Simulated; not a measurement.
Consider Zr in the hcp (Mg type) structure (space group P6_3/mmc, No. 194; a = 3.230 Å, c = 5.179 Å; relaxed with 0.1 eV smearing). Axes: x lies along a and z along c of the hexagonal cell.

Computed with Kohn–Sham DFT with the PBE functional, run with PAW and 420 eV plane waves, no spin-orbit coupling.

For the base:

```
Property            Value
---------------  --------
Volume per atom  23.40 Å³
```

The change: uniaxial stress, 0.5 GPa compression along x, with the cell and atoms free to relax against it.

Q: How does this affect the volume per atom?

A: The volume per atom shrinks by 0.046 Å³, from 23.40 Å³ to 23.36 Å³.

Load acts through the strain it causes; cell and atoms are relaxed under it. Stability under load was not tested beyond the relaxation. The final runs are not spin-polarised.
